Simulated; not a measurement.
Starting structure for a constructed model of the (111) surface of fcc Au, a pseudomorphic layer of W in the other hollow (bottom of the slab: a bare face, its two planes held).

```xyz
7
Lattice="2.9396 0.0000 0.0000 -1.4698 2.5458 0.0000 0.0000 0.0000 31.0000" Properties=species:S:1:pos:R:3 pbc="T T T"
Au     0.0000     1.6972     8.2025
Au     1.4698     0.8486    10.6027
Au     0.0000     0.0000    13.0028
Au     0.0000     1.6972    15.4030
Au     1.4698     0.8486    17.8032
Au     0.0000     0.0000    20.2033
W      1.4698     0.8486    22.7975
```

Computed with PBE (plane waves to 420 eV, PAW).

Slab: 7 atoms, 14.6 Å thick at the start; k 15x15x1, smearing 0.1 eV, dipole-corrected; 2 atoms held, the rest relaxed; held to the start's symmetry, so lower structures may exist; no spin, no spin-orbit, no U. Held atoms (counted from 1): 1, 2.

Q: Which atoms move most when this structure relaxes, how far, and what energy is gained?

A: the energy falls by 0.26 eV. In PBE it lies 0.03 eV a 1x1 cell over the lowest computed structure of the same composition (a pseudomorphic layer of W in the host's stacking). Moves over a fifth of the largest (Å, atoms counted from 1):

```
atom    Δx    Δy     Δz
----  ----  ----  -----
W7    0.00  0.00  -0.29
```

Path of the relaxation:

| step | E − E_final (eV) | largest force component (eV/Å) |
|---|---|---|
| 1 | 0.260 | 1.246 |
| 2 | 0.011 | 0.263 |
| 3 | 0.004 | 0.188 |
| 4 | 0.000 | 0.036 |
| 5 | 0.000 | 0.002 |
